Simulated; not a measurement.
**MoS2: holes 5.0×10^21 cm⁻³**

Take MoS$_{2}$ (space group R3m, No. 160; a = 3.1754 Å, c = 18.5860 Å (hexagonal axes); layered, stacked along the Cartesian z axis) as the base.

It is then changed as follows: 0.270 holes added to each cell, a density of 5.0×10^21 cm⁻³, with a uniform compensating background at fixed cell with the atoms relaxed, and a 300 K Fermi–Dirac width.

Computed with r2SCAN+rVV10 (plane waves to 500 eV, PAW, spin-orbit coupling left out), earlier PAW set. k-mesh 21×21×21 (Γ-centred); smearing 0.0259 eV (Fermi–Dirac).

```csv
quantity,base,changed,shift
gap between the host's bands,1.02 eV,0.95 eV,-0.077 eV
gap character,"indirect, T → k = (0.143, 0.476, -0.190) in the run's primitive reciprocal basis","indirect, T → k = (0.143, 0.476, -0.190) in the run's primitive reciprocal basis",–
Fermi level relative to the doped band's edge (positive inside the band; to 0.05 eV),–,+0.95 eV,–
```

Charged cell with a jellium background: band edges are those of the host's band count, energies are not comparable with the neutral cell, and many-body gap narrowing is missing. Stability against distortions was not tested.

The program is a first-principles code.
